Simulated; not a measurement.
Levels about the gap of amorphous Al₂₈O₄₅In₂ (75 atoms in a cell of 857 Å³, 3.31 g/cm³; zone centre alone, so wide bands show as single levels with stretches between that a denser mesh fills), at the geometry that PBE relaxed, where it gives 0.0 GPa on a denser mesh. Exact exchange is cut at the faces of this small cell, which leaves a finite-size error. The participation number counts the atoms over which a state spreads; weights are charges in smoothed Voronoi cells. The levels come from a single point, so bond lengths are those of that geometry. Method of the levels: HSE06, scalar-relativistic without spin-orbit coupling. Sampling: the zone centre alone; Fermi-Dirac width 0.02 eV; no spin polarisation. At PBE the levels at the filled edge of the gap are localised (band-tail or defect states), and the nearest spread-out levels lie 3.3 eV apart at the zone centre.

Preparation: random packing, a CHGNet melt and quench, and a DFT relaxation. O atoms were pushed apart under 1.9 Å during the dynamics, to hinder bonds among them. The hot cell started wider than the set density and was brought back towards it in steps. It is the lowest in DFT energy of 2 quenches. It is a model cell: composition and starting density were chosen by hand, and all elements were melted together. No dispersion term was used. Its density started from a set value of 3.40 and ended at 3.31 g/cm³. The simulated quench (nominally 280 K/ps over its main leg) is rapid and tends to freeze in more defects than a deposited or slowly cooled glass has. One small periodic cell is one sample of the glass; other quenches scatter about these values. The volume was free in the relaxation, at fixed shape. Stress components on the final sampling reach 2.5 GPa.

```
E - E(highest filled), eV  filling  participation number        largest on  weight O  weight In  weight Al
-------------------------  -------  --------------------  ----------------  --------  ---------  ---------
-0.45                       filled                  15.3   O, 3 neighbours      0.94       0.01       0.05
-0.42                       filled                  11.1   O, 3 neighbours      0.95       0.01       0.04
-0.33                       filled                   6.2   O, 3 neighbours      0.95       0.01       0.05
-0.31                       filled                   5.9   O, 3 neighbours      0.94       0.00       0.06
-0.26                       filled                  14.5   O, 3 neighbours      0.95       0.01       0.04
-0.12                       filled                   5.4   O, 2 neighbours      0.94       0.01       0.05
0.00                        filled                   2.4   O, 2 neighbours      0.95       0.00       0.05
4.54                         empty                  24.6  In, 5 neighbours      0.55       0.21       0.24
5.84                         empty                  11.2  In, 5 neighbours      0.53       0.36       0.11
6.66                         empty                  20.0  In, 5 neighbours      0.57       0.21       0.22
7.29                         empty                  31.9  Al, 4 neighbours      0.60       0.10       0.30
7.45                         empty                  30.3  Al, 4 neighbours      0.61       0.05       0.35
7.57                         empty                  53.4  Al, 4 neighbours      0.61       0.04       0.34
7.61                         empty                  47.2  In, 5 neighbours      0.62       0.06       0.32
```

Most localised among these is the filled level at +0.00 eV, on a O atom, which has 2 neighbours (Al 1.76 Å, Al 1.86 Å).
